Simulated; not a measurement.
The program is run on CaF2 (Fm-3m, 3 atoms in the cell), and the run fails. The aim is a self-consistent single point with DFT, PBEsol, plane waves, PAW files made with PBE.

Cell that was meant: a = 3.9753 Å, b = 3.9753 Å, c = 3.9753 Å, α = 60.00°, β = 60.00°, γ = 60.00°.

Part of the input:

Input:
```yaml
    kind: paw
scf:
  occupations:
    type: fixed
output:
  forces: true
  eigenvalues: true
```

Log, with long lists cut:

```
Error: YAML parse error: error: line 21 column 5: unknown field `type`, expected one of method, width, conduction_electrons, values, excite
  --> <input>:21:5
   |
19 | scf:
20 |   occupations:
21 |     type: fixed
   |     ^ unknown field `type`, expected one of method, width, conduction_electrons, values, excite
22 | output:
23 |   forces: true
   |
```

Problem. Read the log: what does the program object to, and what is the fix?

Solution. The program does not know the word type. To fix it, write method. The program stopped before any SCF iteration.

An input that runs soundly differs in these lines (not the only fix; some lines may just follow from the change or write a value another way):
```diff
-    type: fixed
+    method: fixed
```

With that input, the run converged in 8 iterations: free energy E − TS (on the zero of these files) -3400.7793 eV; top of the valence band (on the code's own zero) 2.37 eV; gap on the k-point mesh 6.69 eV; pressure -7.39 GPa (DFT, PBEsol, plane waves, PAW files made with PBE).

On the sound input: the starting cell comes from a database of computed structures (which also holds hypothetical and non-ambient phases and stackings), without a prior relaxation at this level. Its lattice was rescaled by a random factor within 2.5 % of one. With a pressure of about -7 GPa the cell is away from its equilibrium volume at this level. The program's pressure includes its estimate of the finite-basis (Pulay) stress.
